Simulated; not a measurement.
Take HgTe in the zinc blende structure (space group F-43m, No. 216; a = 6.510 Å) as the base.

Perturbation: full substitution Te → Pb, then cell and atoms are relaxed.

Levels (PAW): PBEsol (420 eV, without spin-orbit coupling); PBEsol+SOC (420 eV, with spin-orbit coupling).

The geometry is relaxed with PBEsol.

```
Quantity           Value
---------------  -------
PBEsol pressure  0.0 GPa
```

### Question
How does going to PBEsol+SOC change the pressure?

### Answer
The pressure goes from zero to -0.4 GPa.

Single points use the geometry relaxed with PBEsol. Differences between runs with and without spin-orbit coupling are approximate. No phonon test of stability was made. As relaxed here, HgPb is a hypothetical phase, not in the database extracts checked. The runs without spin-orbit coupling are not spin-polarised.
